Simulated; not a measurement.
W vacancy + Re on the W site in bcc W. Level of theory: PBE, PAW (plane waves to 420 eV).

Input file:

Input:
```yaml
crystal:
  lattice:
    - [9.55286799, 0.0, 0.0]
    - [0.0, 9.55286799, 0.0]
    - [0.0, 0.0, 9.55286799]
  atoms:
    - { symbol: Re, position: [0.1666666667, 0.1666666667, 0.1666666667] }
    - { symbol: W, position: [0.0, 0.0, 0.3333333333] }
    - { symbol: W, position: [0.1666666667, 0.1666666667, 0.5] }
    - { symbol: W, position: [0.0, 0.0, 0.6666666667] }
    - { symbol: W, position: [0.1666666667, 0.1666666667, 0.8333333333] }
    - { symbol: W, position: [0.0, 0.3333333333, 0.0] }
    - { symbol: W, position: [0.1666666667, 0.5, 0.1666666667] }
    - { symbol: W, position: [0.0, 0.3333333333, 0.3333333333] }
    - { symbol: W, position: [0.1666666667, 0.5, 0.5] }
    - { symbol: W, position: [0.0, 0.3333333333, 0.6666666667] }
    - { symbol: W, position: [0.1666666667, 0.5, 0.8333333333] }
    - { symbol: W, position: [0.0, 0.6666666667, 0.0] }
    - { symbol: W, position: [0.1666666667, 0.8333333333, 0.1666666667] }
    - { symbol: W, position: [0.0, 0.6666666667, 0.3333333333] }
    - { symbol: W, position: [0.1666666667, 0.8333333333, 0.5] }
    - { symbol: W, position: [0.0, 0.6666666667, 0.6666666667] }
    - { symbol: W, position: [0.1666666667, 0.8333333333, 0.8333333333] }
    - { symbol: W, position: [0.3333333333, 0.0, 0.0] }
    - { symbol: W, position: [0.5, 0.1666666667, 0.1666666667] }
    - { symbol: W, position: [0.3333333333, 0.0, 0.3333333333] }
    - { symbol: W, position: [0.5, 0.1666666667, 0.5] }
    - { symbol: W, position: [0.3333333333, 0.0, 0.6666666667] }
    - { symbol: W, position: [0.5, 0.1666666667, 0.8333333333] }
    - { symbol: W, position: [0.3333333333, 0.3333333333, 0.0] }
    - { symbol: W, position: [0.5, 0.5, 0.1666666667] }
    - { symbol: W, position: [0.3333333333, 0.3333333333, 0.3333333333] }
    - { symbol: W, position: [0.5, 0.5, 0.5] }
    - { symbol: W, position: [0.3333333333, 0.3333333333, 0.6666666667] }
    - { symbol: W, position: [0.5, 0.5, 0.8333333333] }
    - { symbol: W, position: [0.3333333333, 0.6666666667, 0.0] }
    - { symbol: W, position: [0.5, 0.8333333333, 0.1666666667] }
    - { symbol: W, position: [0.3333333333, 0.6666666667, 0.3333333333] }
    - { symbol: W, position: [0.5, 0.8333333333, 0.5] }
    - { symbol: W, position: [0.3333333333, 0.6666666667, 0.6666666667] }
    - { symbol: W, position: [0.5, 0.8333333333, 0.8333333333] }
    - { symbol: W, position: [0.6666666667, 0.0, 0.0] }
    - { symbol: W, position: [0.8333333333, 0.1666666667, 0.1666666667] }
    - { symbol: W, position: [0.6666666667, 0.0, 0.3333333333] }
    - { symbol: W, position: [0.8333333333, 0.1666666667, 0.5] }
    - { symbol: W, position: [0.6666666667, 0.0, 0.6666666667] }
    - { symbol: W, position: [0.8333333333, 0.1666666667, 0.8333333333] }
    - { symbol: W, position: [0.6666666667, 0.3333333333, 0.0] }
    - { symbol: W, position: [0.8333333333, 0.5, 0.1666666667] }
    - { symbol: W, position: [0.6666666667, 0.3333333333, 0.3333333333] }
    - { symbol: W, position: [0.8333333333, 0.5, 0.5] }
    - { symbol: W, position: [0.6666666667, 0.3333333333, 0.6666666667] }
    - { symbol: W, position: [0.8333333333, 0.5, 0.8333333333] }
    - { symbol: W, position: [0.6666666667, 0.6666666667, 0.0] }
    - { symbol: W, position: [0.8333333333, 0.8333333333, 0.1666666667] }
    - { symbol: W, position: [0.6666666667, 0.6666666667, 0.3333333333] }
    - { symbol: W, position: [0.8333333333, 0.8333333333, 0.5] }
    - { symbol: W, position: [0.6666666667, 0.6666666667, 0.6666666667] }
    - { symbol: W, position: [0.8333333333, 0.8333333333, 0.8333333333] }
  host:
    repeats: [3, 3, 3]
    atoms:
      - { symbol: W, position: [0.0, 0.0, 0.0] }
      - { symbol: W, position: [0.5, 0.5, 0.5] }
basis:
  ecutwfc: 420
  ecutrho_ratio: 4
  xc_grid: 2
kpoints:
  mp_grid: { grid: [4, 4, 4], shift: [0.5, 0.5, 0.5] }
hamiltonian:
  xc: pbe
  dispersion: none
  pseudopotentials: { kind: paw }
scf:
  n_extra_bands: 84
  occupations: { method: fermi_dirac, width: 0.05 }
relax:
  f_tol: 0.02
  max_steps: 90
checkpoint:
  write: qp0m0.run
  write_every: 1000
output:
  forces: true
```

Output (later SCF tables left out, long numbers rounded):

```
Relaxation: its limit of steps is 90 (relax.max_steps)
WARN dft: RAYON_NUM_THREADS=8 ignored (pool sized by the plan → 8); use --threads N
Pseudopotentials: kind: paw
Pseudopotential: Re, paw, valence charge 15
Pseudopotential: W, paw, valence charge 14
Functional definition: PBE
Crystal: 53 atoms, lattice volume = 871.769 Å³
Basis set: ecut = 420 eV, 17071 PW (Γ), exchange–correlation on 128×128×128 points (8 copies of the dense FFT grid, shifted against one another)
Bands: 456, of which v1, the nominal top of the filled ones, is band 372 counted from 1 (371 counted from 0)
Symmetry: 6 space group operations
Space group: R3m (ITA 160), of the structure as read, at distance tolerance 9.6e-5 Å
k-points: 10 of 64 (time reversal used)
Initial density: superposition of atomic densities (neutral atoms: chi_scale 0, normalization atom), corrected by the library's trained network
Initial wavefunctions: pseudopotential atomic-orbital guess
Eigensolver: davidson
Functional: x = pbe(κ = 0.804, μ = 0.219515), c = pbe(β = 0.066725)
SCF iter   1: F=—  HF=-550875.636357 eV  |F-HF|=—  |Δ(HF+E_count)|=         —  Δρ=4.11e-3  dr2=4.24e-1  ethr=1.77e-3  ⟨swp⟩=6.1  Hψ=14871  notcnv=0  defer=159
all-band conjugate gradients solve this SCF's bands
preconditioner: auto → Kerker (q_TF=auto, 2.657 Å⁻¹)
SCF iter   2: F=—  HF=-550875.614653 eV  |F-HF|=—  |Δ(HF+E_count)|=   2.17e-2  Δρ=2.27e-3  dr2=1.45e-1  ethr=5.71e-5  ⟨swp⟩=2.0  Hψ=6756  notcnv=0  defer=354
SCF iter   3: F=—  HF=-550875.606878 eV  |F-HF|=—  |Δ(HF+E_count)|=   7.77e-3  Δρ=2.69e-4  dr2=2.49e-3  ethr=1.96e-5  ⟨swp⟩=2.0  Hψ=5167  notcnv=0  defer=354
SCF iter   4: F=—  HF=-550875.609146 eV  |F-HF|=—  |Δ(HF+E_count)|=   2.27e-3  Δρ=5.77e-5  dr2=2.01e-4  ethr=3.35e-7  ⟨swp⟩=2.0  Hψ=5713  notcnv=0  defer=354
SCF iter   5: F=—  HF=-550875.609140 eV  |F-HF|=—  |Δ(HF+E_count)|=   6.26e-6  Δρ=2.20e-5  dr2=1.05e-5  ethr=2.71e-8  ⟨swp⟩=2.0  Hψ=5590  notcnv=0  defer=363
SCF iter   6: F=-550875.609140 eV  HF=-550875.609140 eV  |F-HF|=1.04e-7  |Δ(HF+E_count)|=   6.27e-8  Δρ=6.49e-6  dr2=7.81e-7  ethr=1.35e-9  ⟨swp⟩=4.0  Hψ=13640  notcnv=0
SCF 1 converged in 6 iterations: F = -550875.609140 eV  dr2 = 7.81e-7
relax step   1: F+E_penalty+E_count = -550875.60913968 eV  Δ(F+E_penalty+E_count) = +0.000e0 eV  max|allowed force component| = 6.667e-1 eV/Å  Δτ_max = 0.0000 Å  (6 SCF iters, dr2 threshold 1.00e-5 eV, accepted)
relax step   2: F+E_penalty+E_count = -550874.18182589 eV  Δ(F+E_penalty+E_count) = +1.427e0 eV  max|allowed force component| = 1.626e0 eV/Å  Δτ_max = 0.1408 Å  (6 SCF iters, dr2 threshold 2.78e-5 eV, rejected (line search))
relax step   3: F+E_penalty+E_count = -550875.71684264 eV  Δ(F+E_penalty+E_count) = -1.077e-1 eV  max|allowed force component| = 5.532e-2 eV/Å  Δτ_max = 0.0414 Å  (8 SCF iters, accepted)
relax step   4: F+E_penalty+E_count = -550875.71477936 eV  Δ(F+E_penalty+E_count) = +2.063e-3 eV  max|allowed force component| = 1.009e-1 eV/Å  Δτ_max = 0.0136 Å  (6 SCF iters, rejected (line search))
relax step   5: F+E_penalty+E_count = -550875.71979060 eV  Δ(F+E_penalty+E_count) = -2.948e-3 eV  max|allowed force component| = 5.891e-3 eV/Å  Δτ_max = 0.0064 Å  (6 SCF iters, accepted)
the relaxation is at rest under the 6 symmetry operations that the run kept from its start: a minimum is not shown …
SCF converged after 6 iterations
Free energy (F): -550875.719791 eV
Harris-Foulkes:  -550875.719791 eV  (|F-HF|=2.79e-9)
Internal energy: -550875.511089 eV  (E = F + TS)
E sigma→0 (E₀):  -550875.615440 eV
Entropy (-TS):   -0.208702 eV (-3.938 meV/atom)
Fermi energy:    21.636196 eV
--- Per-component energies (eV) ---
  E_band       = -5019.822301
  E_kinetic    = 23886.180065
  E_local      = -34404.303705  (includes V_loc(G=0)·N_el)
  E_nonlocal   = 65.063346
  E_hartree    = 12382.684780
  E_xc         = -14267.297414
  E_vxc        = -12697.917617  (∫ρ·V_xc dr)
  E_paw        = -453901.658460  (= ΣΔE_a)
  E_vpaw       = -6634.212315  (= ΣTr[D̂ρ^β])
  E_aug_tail   = -0.003388  (compensation charges beyond the density's cutoff)
  E_ewald      = -84636.176314
  E_smearing   = -0.208702  (= −TS)
  E_closure    = 0.000000  (closes the sum)
  Σ components = -550875.719791   (vs F -550875.719791, Δ=0.00e0)
  [band-id]    e_kinetic+e_local+e_nonlocal+2·e_hartree+e_vxc+e_vpaw+e_augmentation_tail = -5019.824053   (vs E_band -5019.822301, Δ=-1.75e-3)
--- Forces (eV/Å), atoms counted from 1 ---
  atom   1  Re     0.00589131     0.00589131     0.00589131
  atom   2  W      0.00092369     0.00092369    -0.00423029
  atom   3  W      0.00159799     0.00159799     0.00314294
  atom   4  W     -0.00345044    -0.00345044     0.00089863
  atom   5  W      0.00191730     0.00191730     0.00411318
  atom   6  W      0.00092369    -0.00423029     0.00092369
  atom   7  W      0.00159799     0.00314294     0.00159799
  atom   8  W     -0.00203136     0.00154189     0.00154189
  atom   9  W      0.00217003     0.00015091     0.00015091
  atom  10  W     -0.00121583    -0.00032519    -0.00058464
  atom  11  W     -0.00091531     0.00021820    -0.00034301
  atom  12  W     -0.00345044     0.00089863    -0.00345044
  atom  13  W      0.00191730     0.00411318     0.00191730
  atom  14  W     -0.00121583    -0.00058464    -0.00032519
  atom  15  W     -0.00091531    -0.00034301     0.00021820
  atom  16  W      0.00026782    -0.00075836    -0.00075836
  atom  17  W      0.00057187    -0.00364118    -0.00364118
  atom  18  W     -0.00423029     0.00092369     0.00092369
  atom  19  W      0.00314294     0.00159799     0.00159799
  atom  20  W      0.00154189    -0.00203136     0.00154189
  atom  21  W      0.00015091     0.00217003     0.00015091
  atom  22  W     -0.00032519    -0.00121583    -0.00058464
  atom  23  W      0.00021820    -0.00091531    -0.00034301
  atom  24  W      0.00154189     0.00154189    -0.00203136
  atom  25  W      0.00015091     0.00015091     0.00217003
  atom  26  W      0.00244380     0.00244380     0.00244380
  atom  27  W      0.00082980     0.00082980     0.00082980
  atom  28  W      0.00026284     0.00026284    -0.00150800
  atom  29  W      0.00013614     0.00013614     0.00061690
  atom  30  W     -0.00032519    -0.00058464    -0.00121583
  atom  31  W      0.00021820    -0.00034301    -0.00091531
  atom  32  W      0.00026284    -0.00150800     0.00026284
  atom  33  W      0.00013614     0.00061690     0.00013614
  atom  34  W     -0.00063063    -0.00069698    -0.00069698
  atom  35  W      0.00190959    -0.00190721    -0.00190721
  atom  36  W      0.00089863    -0.00345044    -0.00345044
  atom  37  W      0.00411318     0.00191730     0.00191730
  atom  38  W     -0.00058464    -0.00121583    -0.00032519
  atom  39  W     -0.00034301    -0.00091531     0.00021820
  atom  40  W     -0.00075836     0.00026782    -0.00075836
  atom  41  W     -0.00364118     0.00057187    -0.00364118
  atom  42  W     -0.00058464    -0.00032519    -0.00121583
  atom  43  W     -0.00034301     0.00021820    -0.00091531
  atom  44  W     -0.00150800     0.00026284     0.00026284
  atom  45  W      0.00061690     0.00013614     0.00013614
  atom  46  W     -0.00069698    -0.00063063    -0.00069698
  atom  47  W     -0.00190721     0.00190959    -0.00190721
  atom  48  W     -0.00075836    -0.00075836     0.00026782
  atom  49  W     -0.00364118    -0.00364118     0.00057187
  atom  50  W     -0.00069698    -0.00069698    -0.00063063
  atom  51  W     -0.00190721    -0.00190721     0.00190959
  atom  52  W     -0.00101780    -0.00101780    -0.00101780
  atom  53  W      0.00074911     0.00074911     0.00074911
  max |Σ_I F_I| component: 8.50e-6 eV/Å
--- Band table ---
  band table: none
--- Relaxed structure (5 steps of the walk, 3 accepted, 0 SCFs on fresh bases) ---
  F+E_penalty+E_count = -550875.71979060 eV   max|allowed force component| = 5.891e-3 eV/Å
  atoms:
    - { symbol: Re, position: [0.166828, 0.166828, 0.166828] }
    - { symbol: W, position: [0.000724, 0.000724, 0.329448] }
    - { symbol: W, position: [0.166661, 0.166661, 0.500030] }
    - { symbol: W, position: [-2.45726e-05, -2.45726e-05, 0.669136] }
    - { symbol: W, position: [0.164922, 0.164922, 0.835410] }
    - { symbol: W, position: [0.000724, 0.329448, 0.000724] }
    - { symbol: W, position: [0.166661, 0.500030, 0.166661] }
    - { symbol: W, position: [-0.000269, 0.332605, 0.332605] }
    - { symbol: W, position: [0.166236, 0.499795, 0.499795] }
    - { symbol: W, position: [-7.60438e-06, 0.332755, 0.667258] }
    - { symbol: W, position: [0.166587, 0.499702, 0.833615] }
    - { symbol: W, position: [-2.45726e-05, 0.669136, -2.45726e-05] }
    - { symbol: W, position: [0.164922, 0.835410, 0.164922] }
    - { symbol: W, position: [-7.60438e-06, 0.667258, 0.332755] }
    - { symbol: W, position: [0.166587, 0.833615, 0.499702] }
    - { symbol: W, position: [-0.000242, 0.667198, 0.667198] }
    - { symbol: W, position: [0.165484, 0.834977, 0.834977] }
    - { symbol: W, position: [0.329448, 0.000724, 0.000724] }
    - { symbol: W, position: [0.500030, 0.166661, 0.166661] }
    - { symbol: W, position: [0.332605, -0.000269, 0.332605] }
    - { symbol: W, position: [0.499795, 0.166236, 0.499795] }
    - { symbol: W, position: [0.332755, -7.60438e-06, 0.667258] }
    - { symbol: W, position: [0.499702, 0.166587, 0.833615] }
    - { symbol: W, position: [0.332605, 0.332605, -0.000269] }
    - { symbol: W, position: [0.499795, 0.499795, 0.166236] }
    - { symbol: W, position: [0.332055, 0.332055, 0.332055] }
    - { symbol: W, position: [0.500224, 0.500224, 0.500224] }
    - { symbol: W, position: [0.332712, 0.332712, 0.666829] }
    - { symbol: W, position: [0.500104, 0.500104, 0.833866] }
    - { symbol: W, position: [0.332755, 0.667258, -7.60438e-06] }
    - { symbol: W, position: [0.499702, 0.833615, 0.166587] }
    - { symbol: W, position: [0.332712, 0.666829, 0.332712] }
    - { symbol: W, position: [0.500104, 0.833866, 0.500104] }
    - { symbol: W, position: [0.332684, 0.667083, 0.667083] }
    - { symbol: W, position: [0.499971, 0.833536, 0.833536] }
    - { symbol: W, position: [0.669136, -2.45726e-05, -2.45726e-05] }
    - { symbol: W, position: [0.835410, 0.164922, 0.164922] }
    - { symbol: W, position: [0.667258, -7.60438e-06, 0.332755] }
    - { symbol: W, position: [0.833615, 0.166587, 0.499702] }
    - { symbol: W, position: [0.667198, -0.000242, 0.667198] }
    - { symbol: W, position: [0.834977, 0.165484, 0.834977] }
    - { symbol: W, position: [0.667258, 0.332755, -7.60438e-06] }
    - { symbol: W, position: [0.833615, 0.499702, 0.166587] }
    - { symbol: W, position: [0.666829, 0.332712, 0.332712] }
    - { symbol: W, position: [0.833866, 0.500104, 0.500104] }
    - { symbol: W, position: [0.667083, 0.332684, 0.667083] }
    - { symbol: W, position: [0.833536, 0.499971, 0.833536] }
    - { symbol: W, position: [0.667198, 0.667198, -0.000242] }
    - { symbol: W, position: [0.834977, 0.834977, 0.165484] }
    - { symbol: W, position: [0.667083, 0.667083, 0.332684] }
    - { symbol: W, position: [0.833536, 0.833536, 0.499971] }
    - { symbol: W, position: [0.667057, 0.667057, 0.667057] }
    - { symbol: W, position: [0.834854, 0.834854, 0.834854] }
```
